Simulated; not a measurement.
Start from AlP in the zinc blende structure (space group F-43m, No. 216; a = 5.479 Å).

Perturbation: hydrostatic tension (pressure −1 GPa).

Levels (PAW): r2SCAN (500 eV, without spin-orbit coupling); HSE06+SOC (420 eV, with spin-orbit coupling).

The geometry is relaxed with r2SCAN.

| Property | Value |
|---|---|
| r2SCAN valence-band top at Γ | 0.00, 0.00, 0.00 eV |
| r2SCAN lowest conduction level above the VBM at special points | X 1.95 eV; U 2.81 eV; K 2.81 eV; Γ 3.80 eV |

Predict the valence-band top at Γ and lowest conduction level above the VBM at special points from HSE06+SOC.

The valence-band top at Γ (three highest Kramers pairs, from the VBM) goes from 0.00, 0.00, 0.00 eV to 0.00, 0.00, -0.06 eV; the lowest conduction level above the VBM at special points changes from X 1.95 eV; U 2.81 eV; K 2.81 eV; Γ 3.80 eV to X 2.28 eV; U 3.18 eV; K 3.18 eV; Γ 4.03 eV. The threefold valence maximum splits by Δso ≈ 0.06 eV.

Single points use the geometry relaxed with r2SCAN. Their cutoffs differ, which shifts pressures a little. HSE06 gaps are upper bounds (no full band path). Differences between runs with and without spin-orbit coupling are approximate. The levels and masses belong to the bands next to the band gap. Load acts through the strain it causes; cell and atoms are relaxed under it. No phonon test of stability was made.
